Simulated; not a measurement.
Base system: TlBiS2 (space group R-3m, No. 166; a = 4.157 Å, c = 22.339 Å (hexagonal axes)).

(Cell as relaxed with PBE.)

Levels (PAW): PBE (420 eV, scalar-relativistic without spin-orbit coupling); PBEsol (420 eV, no spin-orbit coupling).

Each level relaxes its own structure.

```csv
quantity,PBE,PBEsol
volume per atom,27.86 Å³,26.13 Å³
lattice parameter a,4.157 Å,4.085 Å
lattice parameter c,22.339 Å,21.704 Å
band gap,0.50 eV,0.16 eV
gap character,direct at Γ,direct at Γ
electron mass,"0.22 mₑ along c, 0.15 mₑ across","0.072 mₑ along c, 0.14 mₑ across"
hole mass,"0.25 mₑ along c, 0.23 mₑ across","0.076 mₑ along c, 0.15 mₑ across"
```

PBE's volume per atom lies 1.724 Å³ above PBEsol's (6.6 %); PBE's lattice parameter a lies 0.072 Å above PBEsol's (1.8 %); PBE's lattice parameter c lies 0.635 Å above PBEsol's (2.9 %); PBE's band gap lies 0.34 eV above PBEsol's; the two agree on the gap character. Neither level is exact; PBEsol is the comparison here, not a measurement.

With Bi and Tl present, leaving out spin-orbit coupling can change the band edges. Masses are band curvatures over ±0.01 Å⁻¹ around the edge. No phonon test of stability was made. A zero or small gap of TlBiS2 can be the functional's error rather than a property of the material.
